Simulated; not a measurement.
Cell and atoms of amorphous In$_{9}$Ga$_{9}$Zn$_{9}$O$_{35}$H$_{2}$:

```yaml
crystal:
  lattice:
    - [9.13295, 0.01230, -0.18152]
    - [0.01230, 9.07161, 0.15268]
    - [-0.18152, 0.15268, 9.56432]
  atoms:
    - { symbol: In, position: [0.73220, 0.48972, 0.42597] }
    - { symbol: In, position: [0.16606, 0.92986, 0.50372] }
    - { symbol: In, position: [0.01720, 0.65107, 0.67133] }
    - { symbol: In, position: [0.65664, 0.93550, 0.06680] }
    - { symbol: In, position: [0.87377, 0.64129, 0.99872] }
    - { symbol: In, position: [0.13829, 0.40306, 0.89875] }
    - { symbol: In, position: [0.94853, 0.21656, 0.65012] }
    - { symbol: In, position: [0.15348, 0.56893, 0.34715] }
    - { symbol: In, position: [0.76521, 0.88482, 0.74196] }
    - { symbol: Ga, position: [0.53638, 0.84538, 0.39712] }
    - { symbol: Ga, position: [0.45973, 0.27120, 0.96477] }
    - { symbol: Ga, position: [0.64220, 0.50558, 0.78320] }
    - { symbol: Ga, position: [0.47935, 0.71142, 0.93403] }
    - { symbol: Ga, position: [0.63438, 0.21323, 0.60414] }
    - { symbol: Ga, position: [0.29274, 0.23926, 0.62783] }
    - { symbol: Ga, position: [0.83070, 0.24419, 0.94496] }
    - { symbol: Ga, position: [0.06811, 0.19985, 0.32604] }
    - { symbol: Ga, position: [0.31765, 0.02625, 0.17350] }
    - { symbol: Zn, position: [0.50359, 0.56675, 0.19496] }
    - { symbol: Zn, position: [0.73527, 0.19934, 0.27422] }
    - { symbol: Zn, position: [0.41487, 0.29708, 0.36656] }
    - { symbol: Zn, position: [0.44756, 0.94708, 0.69008] }
    - { symbol: Zn, position: [0.11067, 0.98104, 0.84183] }
    - { symbol: Zn, position: [0.87344, 0.81553, 0.34028] }
    - { symbol: Zn, position: [0.17382, 0.72732, 0.07888] }
    - { symbol: Zn, position: [0.97777, 0.96758, 0.11146] }
    - { symbol: Zn, position: [0.40050, 0.59017, 0.57331] }
    - { symbol: O, position: [0.59832, 0.86995, 0.58222] }
    - { symbol: O, position: [0.53151, 0.63783, 0.39682] }
    - { symbol: O, position: [0.25073, 0.21075, 0.24346] }
    - { symbol: O, position: [0.97987, 0.73846, 0.17586] }
    - { symbol: O, position: [0.33460, 0.40424, 0.05968] }
    - { symbol: O, position: [0.93465, 0.41155, 0.01698] }
    - { symbol: O, position: [0.01569, 0.18071, 0.87065] }
    - { symbol: O, position: [0.10086, 0.64188, 0.89793] }
    - { symbol: O, position: [0.12128, 0.17657, 0.51666] }
    - { symbol: O, position: [0.85251, 0.88273, 0.95209] }
    - { symbol: O, position: [0.78494, 0.22796, 0.47605] }
    - { symbol: O, position: [0.45744, 0.59528, 0.78083] }
    - { symbol: O, position: [0.21018, 0.70582, 0.55188] }
    - { symbol: O, position: [0.93776, 0.35099, 0.27764] }
    - { symbol: O, position: [0.31212, 0.40803, 0.50651] }
    - { symbol: O, position: [0.17813, 0.95731, 0.04327] }
    - { symbol: O, position: [0.64316, 0.35003, 0.92020] }
    - { symbol: O, position: [0.80685, 0.12203, 0.10367] }
    - { symbol: O, position: [0.32607, 0.28825, 0.81293] }
    - { symbol: O, position: [0.79525, 0.63957, 0.77621] }
    - { symbol: O, position: [0.68690, 0.92027, 0.28884] }
    - { symbol: O, position: [0.48220, 0.10229, 0.08274] }
    - { symbol: O, position: [0.89913, 0.64008, 0.46251] }
    - { symbol: O, position: [0.98524, 0.89508, 0.66930] }
    - { symbol: O, position: [0.64894, 0.66149, 0.05703] }
    - { symbol: O, position: [0.04202, 0.42221, 0.68946] }
    - { symbol: O, position: [0.25819, 0.01581, 0.69985] }
    - { symbol: O, position: [0.59120, 0.37071, 0.27666] }
    - { symbol: O, position: [0.62632, 0.41987, 0.61240] }
    - { symbol: O, position: [0.01658, 0.99757, 0.32425] }
    - { symbol: O, position: [0.74735, 0.13243, 0.75473] }
    - { symbol: O, position: [0.45691, 0.14916, 0.53957] }
    - { symbol: O, position: [0.38114, 0.72599, 0.09659] }
    - { symbol: O, position: [0.55095, 0.89327, 0.86728] }
    - { symbol: O, position: [0.34888, 0.92258, 0.34569] }
    - { symbol: H, position: [0.29281, 0.33918, 0.13633] }
    - { symbol: H, position: [0.94363, 0.37925, 0.17184] }
```

The numbers are results of PBE, scalar-relativistic without spin-orbit coupling (plane waves to 420 eV, PAW), not measurements. Neutral PBE cell, which sets geometry, pressure and energy: sampling: a 2×2×2 Γ-centred mesh; Fermi-Dirac width 0.02 eV; no spin polarisation. The usual formal charges leave 4 electrons over, so the level spacing at the Fermi energy parts defect or band states and needn't be the band gap.

It comes from a melt-quench run on a machine-learned potential (CHGNet), relaxed afterwards by DFT. O atoms were pushed apart under 1.9 Å during the dynamics, to hinder bonds among them. The hot cell started wider than the set density and was brought back towards it in steps. It is the lowest in DFT energy of 2 quenches. It is a model cell: composition and starting density were chosen by hand, and all elements were melted together. No dispersion term was used. Its density started from a set value of 5.89 and ended at 5.89 g/cm³. The simulated quench (nominally 350 K/ps over its main leg) is rapid and tends to freeze in more defects than a deposited or slowly cooled glass has. One small periodic cell is one sample of the glass; other quenches scatter about these values. The volume was held where the preparation left it and the shape relaxed. Cycles of charging lowered its energy after that relaxation.

### Question
Give the pressure, the energy against reference phases and the spacing of the highest filled and lowest empty levels.

### Answer

```json
{
 "Pressure on a 2×2×2 Γ-centred mesh": "4.96 GPa",
 "Largest force and stress component on that mesh (the relaxation ran on the zone centre alone)": "0.21 eV/Å and 5.1 GPa",
 "Energy relative to spinel ZnGa2O4 + bixbyite In2O3 + wurtzite ZnO + H2 gas + tetragonal indium (lowest mix at this level among the phases computed, not always the ambient ones)": "16.9 kJ/mol of atoms",
 "Level spacing at the Fermi energy on a 2×2×2 Γ-centred mesh (PBE)": "within the smearing (under twice its width)"
}
```

### Question
At PBE and the zone centre, how localised are the states just below and above the Fermi level (participation number: the atoms over which a state spreads)?

### Answer
The highest filled state is spread over 12.2 atoms' worth, largest on In8, with weights by element (charge in smoothed Voronoi cells) O 0.49, In 0.34, Zn 0.09. The lowest empty state is spread over 18.4 atoms' worth, largest on In1, with weights by element (charge in smoothed Voronoi cells) O 0.54, In 0.28, Ga 0.09.

The spare electrons fill defect levels or the bottom of the conduction band, and the levels at the Fermi energy are partly filled.

Bonds are counted up to In-In 3.12 Å, In-Ga 2.90 Å, In-Zn 2.90 Å, In-O 2.80 Å, In-H 2.08 Å, Ga-Ga 2.68 Å, Ga-Zn 2.68 Å, Ga-O 2.38 Å, Ga-H 1.84 Å, Zn-Zn 2.68 Å, Zn-O 2.40 Å, Zn-H 1.84 Å, O-O 1.58 Å, O-H 1.16 Å, H-H 0.90 Å. Two cations that share two anions don't count as bonded, nor two that share one unless they lie closer than In-In 3.04 Å, In-Ga 2.82 Å, In-Zn 2.82 Å, Ga-Ga 2.61 Å, Ga-Zn 2.61 Å, Zn-Zn 2.61 Å.
